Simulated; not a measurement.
## Mg2Sn: response to strain

Take Mg$_{2}$Sn (space group Fm-3m, No. 225; a = 6.818 Å; relaxed with 0.1 eV smearing) as the base. Axes: x, y, z lie along the cube axes.

Strains are applied to the cell and any free atomic positions relax; under biaxial strain the out-of-plane vector relaxes too.

Calculations: Kohn–Sham DFT with the PBE functional, run with PAW and 420 eV plane waves, no spin-orbit coupling.

Candidates:
(a) biaxial strain +0.50 %, plane normal [001], relaxed out of plane
(b) biaxial strain −1.00 %, plane normal [001], relaxed out of plane
(c) biaxial strain −2.50 %, plane normal [001], relaxed out of plane

Question: Order them by out-of-plane strain, highest first.

Answer: (c) biaxial strain −2.50 %, plane normal [001], relaxed out of plane (+1.82 %), (b) biaxial strain −1.00 %, plane normal [001], relaxed out of plane (+0.73 %), (a) biaxial strain +0.50 %, plane normal [001], relaxed out of plane (-0.37 %)

Stability against distortions was not tested.
